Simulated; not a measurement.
Start of a relaxation of GaAs/GaAs0.25P0.75 zinc blende (001) superlattice on GaAs (the alloy is one fixed pattern in a 16-atom cell, repeated, and so ordered):

```xyz
96
Lattice="8.1283 0.0000 0.0000 0.0000 8.1283 0.0000 0.0000 0.0000 33.5339" Properties=species:S:1:pos:R:3 pbc="T T T"
Ga     0.0000     0.0000     0.0000
Ga     0.0000     4.0642     0.0000
Ga     4.0642     0.0000     0.0000
Ga     4.0642     4.0642     0.0000
As     2.0321     0.0000     1.4354
As     2.0321     4.0642     1.4354
As     6.0963     0.0000     1.4354
As     6.0963     4.0642     1.4354
Ga     2.0321     2.0321     2.8709
Ga     2.0321     6.0963     2.8709
Ga     6.0963     2.0321     2.8709
Ga     6.0963     6.0963     2.8709
As     0.0000     2.0321     4.3063
As     0.0000     6.0963     4.3063
As     4.0642     2.0321     4.3063
As     4.0642     6.0963     4.3063
Ga     0.0000     0.0000     5.7418
Ga     0.0000     4.0642     5.7418
Ga     4.0642     0.0000     5.7418
Ga     4.0642     4.0642     5.7418
As     2.0321     0.0000     7.1772
As     2.0321     4.0642     7.1772
As     6.0963     0.0000     7.1772
As     6.0963     4.0642     7.1772
Ga     2.0321     2.0321     8.6126
Ga     2.0321     6.0963     8.6126
Ga     6.0963     2.0321     8.6126
Ga     6.0963     6.0963     8.6126
As     0.0000     2.0321    10.0481
As     0.0000     6.0963    10.0481
As     4.0642     2.0321    10.0481
As     4.0642     6.0963    10.0481
Ga     0.0000     0.0000    11.4835
Ga     0.0000     4.0642    11.4835
Ga     4.0642     0.0000    11.4835
Ga     4.0642     4.0642    11.4835
As     2.0321     0.0000    12.9190
As     2.0321     4.0642    12.9190
As     6.0963     0.0000    12.9190
As     6.0963     4.0642    12.9190
Ga     2.0321     2.0321    14.3544
Ga     2.0321     6.0963    14.3544
Ga     6.0963     2.0321    14.3544
Ga     6.0963     6.0963    14.3544
As     0.0000     2.0321    15.7898
As     0.0000     6.0963    15.7898
As     4.0642     2.0321    15.7898
As     4.0642     6.0963    15.7898
Ga     0.0000     0.0000    17.2253
Ga     0.0000     4.0642    17.2253
Ga     4.0642     0.0000    17.2253
Ga     4.0642     4.0642    17.2253
P      2.0321     0.0000    18.5843
P      2.0321     4.0642    18.5843
P      6.0963     0.0000    18.5843
As     6.0963     4.0642    18.5843
Ga     2.0321     2.0321    19.9434
Ga     2.0321     6.0963    19.9434
Ga     6.0963     2.0321    19.9434
Ga     6.0963     6.0963    19.9434
P      0.0000     2.0321    21.3024
P      0.0000     6.0963    21.3024
P      4.0642     2.0321    21.3024
As     4.0642     6.0963    21.3024
Ga     0.0000     0.0000    22.6615
Ga     0.0000     4.0642    22.6615
Ga     4.0642     0.0000    22.6615
Ga     4.0642     4.0642    22.6615
P      2.0321     0.0000    24.0205
P      2.0321     4.0642    24.0205
P      6.0963     0.0000    24.0205
As     6.0963     4.0642    24.0205
Ga     2.0321     2.0321    25.3796
Ga     2.0321     6.0963    25.3796
Ga     6.0963     2.0321    25.3796
Ga     6.0963     6.0963    25.3796
P      0.0000     2.0321    26.7386
P      0.0000     6.0963    26.7386
P      4.0642     2.0321    26.7386
As     4.0642     6.0963    26.7386
Ga     0.0000     0.0000    28.0977
Ga     0.0000     4.0642    28.0977
Ga     4.0642     0.0000    28.0977
Ga     4.0642     4.0642    28.0977
P      2.0321     0.0000    29.4567
P      2.0321     4.0642    29.4567
P      6.0963     0.0000    29.4567
As     6.0963     4.0642    29.4567
Ga     2.0321     2.0321    30.8158
Ga     2.0321     6.0963    30.8158
Ga     6.0963     2.0321    30.8158
Ga     6.0963     6.0963    30.8158
P      0.0000     2.0321    32.1748
P      0.0000     6.0963    32.1748
P      4.0642     2.0321    32.1748
As     4.0642     6.0963    32.1748
```

Computed with PBE (plane waves to 420 eV, PAW). Scalar-relativistic, without spin–orbit coupling. Its k-point mesh 4×4×1, Fermi–Dirac width 0.01 eV.

Held fixed: cell quantities a, b, angles; free forces relaxed under 0.025 eV/Å.

Task: What does it relax into, and how much energy is released?

Result: The energy falls by 0.394 eV, and the end has space group C2, which the start had and the run cannot lower.

```xyz
96
Lattice="8.1283 0.0000 0.0000 0.0000 8.1283 0.0000 0.0000 0.0000 33.4413" Properties=species:S:1:pos:R:3 pbc="T T T"
Ga     0.0131    -0.0013    -0.0280
Ga    -0.0021     4.0654    -0.0431
Ga     4.0515     0.0508     0.0057
Ga     4.0668     4.0113    -0.0098
As     2.0238     0.0080     1.4314
As     2.0241     4.0562     1.4076
As     6.1046     0.0076     1.4089
As     6.1047     4.0560     1.4106
Ga     2.0186     2.0376     2.8592
Ga     2.0351     6.0908     2.8429
Ga     6.1099     2.0309     2.8522
Ga     6.0934     6.0969     2.8362
As    -0.0014     2.0336     4.3005
As    -0.0013     6.0946     4.2753
As     4.0656     2.0336     4.2768
As     4.0656     6.0947     4.2791
Ga    -0.0001    -0.0059     5.7207
Ga    -0.0013     4.0700     5.7225
Ga     4.0643     0.0011     5.7138
Ga     4.0655     4.0631     5.7155
As     2.0335    -0.0016     7.1535
As     2.0335     4.0657     7.1535
As     6.0949    -0.0016     7.1535
As     6.0948     4.0657     7.1534
Ga     2.0322     2.0322     8.5889
Ga     2.0335     6.0962     8.5908
Ga     6.0962     2.0335     8.5870
Ga     6.0948     6.0948     8.5889
As    -0.0016     2.0335    10.0243
As    -0.0016     6.0949    10.0242
As     4.0657     2.0335    10.0242
As     4.0657     6.0948    10.0244
Ga    -0.0059    -0.0001    11.4570
Ga     0.0011     4.0643    11.4640
Ga     4.0700    -0.0013    11.4552
Ga     4.0631     4.0655    11.4622
As     2.0336    -0.0014    12.8772
As     2.0336     4.0656    12.9010
As     6.0946    -0.0013    12.9025
As     6.0947     4.0656    12.8986
Ga     2.0376     2.0186    14.3186
Ga     2.0309     6.1099    14.3255
Ga     6.0908     2.0351    14.3348
Ga     6.0969     6.0934    14.3415
As     0.0080     2.0238    15.7463
As     0.0076     6.1046    15.7688
As     4.0562     2.0241    15.7701
As     4.0560     6.1047    15.7671
Ga    -0.0013     0.0131    17.2058
Ga     0.0508     4.0515    17.1720
Ga     4.0654    -0.0021    17.2208
Ga     4.0113     4.0668    17.1876
P      2.0243     0.0072    18.5358
P      2.0235     4.0568    18.5567
P      6.1041     0.0082    18.5572
As     6.1029     4.0575    18.5509
Ga     2.0317     2.0155    19.8945
Ga     1.9850     6.1118    19.8633
Ga     6.0954     1.9880    19.9439
Ga     6.1477     6.1422    19.9132
P      0.0150     2.0166    21.2405
P      0.0176     6.1124    21.2608
P      4.0485     2.0142    21.2603
As     4.0506     6.1102    21.2586
Ga     0.0122     0.0165    22.6045
Ga     0.0461     4.0489    22.5580
Ga     4.0537     0.0443    22.6551
Ga     4.0143     4.0157    22.6085
P      2.0170     0.0156    23.9578
P      2.0146     4.0477    23.9571
P      6.1122     0.0178    23.9593
As     6.1103     4.0499    23.9581
Ga     2.0197     2.0197    25.3095
Ga     1.9861     6.1072    25.2627
Ga     6.1072     1.9861    25.3564
Ga     6.1461     6.1461    25.3095
P      0.0156     2.0170    26.6612
P      0.0178     6.1122    26.6598
P      4.0477     2.0146    26.6619
As     4.0499     6.1103    26.6609
Ga     0.0165     0.0122    28.0146
Ga     0.0443     4.0537    27.9640
Ga     4.0489     0.0461    28.0610
Ga     4.0157     4.0143    28.0105
P      2.0166     0.0150    29.3786
P      2.0142     4.0485    29.3588
P      6.1124     0.0176    29.3582
As     6.1102     4.0506    29.3604
Ga     2.0155     2.0317    30.7246
Ga     1.9880     6.0954    30.6751
Ga     6.1118     1.9850    30.7558
Ga     6.1422     6.1477    30.7058
P      0.0072     2.0243    32.0832
P      0.0082     6.1041    32.0619
P      4.0568     2.0235    32.0623
As     4.0575     6.1029    32.0682
```
